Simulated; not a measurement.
## TlBr: response to strain

Consider TlBr in the CsCl type structure (space group Pm-3m, No. 221; a = 3.915 Å). Axes: x, y, z lie along the cube axes.

Strains are applied to the cell and any free atomic positions relax; under biaxial strain the out-of-plane vector relaxes too.

Calculations: PBEsol (PAW, no spin-orbit coupling).

```json
[
 {"change": "base", "ratio −ε⊥/ε∥": "–", "electron mass": "0.14 mₑ along k, 0.20 mₑ across (at X)"},
 {"change": "biaxial strain −3.00 %, plane normal [001], relaxed out of plane", "ratio −ε⊥/ε∥": "[?]", "electron mass": "–"},
 {"change": "biaxial strain −2.00 %, plane normal [001], relaxed out of plane", "ratio −ε⊥/ε∥": "0.91", "electron mass": "–"},
 {"change": "biaxial strain −1.50 %, plane normal [001], relaxed out of plane", "ratio −ε⊥/ε∥": "[?]", "electron mass": "0.13 mₑ along k, 0.20 mₑ across (at X)"},
 {"change": "biaxial strain −1.00 %, plane normal [001], relaxed out of plane", "ratio −ε⊥/ε∥": "0.88", "electron mass": "0.13 mₑ along k, 0.20 mₑ across (at X)"},
 {"change": "biaxial strain −0.50 %, plane normal [001], relaxed out of plane", "ratio −ε⊥/ε∥": "–", "electron mass": "0.13 mₑ along k, 0.20 mₑ across (at X)"},
 {"change": "biaxial strain +0.50 %, plane normal [001], relaxed out of plane", "ratio −ε⊥/ε∥": "–", "electron mass": "0.14 mₑ along k, 0.20 mₑ across (at X)"},
 {"change": "biaxial strain +1.00 %, plane normal [001], relaxed out of plane", "ratio −ε⊥/ε∥": "[?]", "electron mass": "0.14 mₑ along k, 0.21 mₑ across (at X)"},
 {"change": "biaxial strain +2.00 %, plane normal [001], relaxed out of plane", "ratio −ε⊥/ε∥": "0.81", "electron mass": "0.14 mₑ along k, 0.21 mₑ across (at X)"},
 {"change": "biaxial strain +3.00 %, plane normal [001], relaxed out of plane", "ratio −ε⊥/ε∥": "0.77", "electron mass": "0.14 mₑ along k, 0.21 mₑ across (at X)"}
]
```

### Question
What belongs in the blanks?

### Answer

- biaxial strain −3.00 %, plane normal [001], relaxed out of plane, ratio −ε⊥/ε∥: 0.93
- biaxial strain −1.50 %, plane normal [001], relaxed out of plane, ratio −ε⊥/ε∥: 0.90
- biaxial strain +1.00 %, plane normal [001], relaxed out of plane, ratio −ε⊥/ε∥: 0.85

Spin-orbit coupling, missing from the scalar runs, can matter with Tl. The levels and masses belong to the bands next to the band gap. Masses are band curvatures over ±0.01 Å⁻¹ around the edge. Along k means along the line from Γ to the band edge. Whether these cells are dynamically stable was not tested.
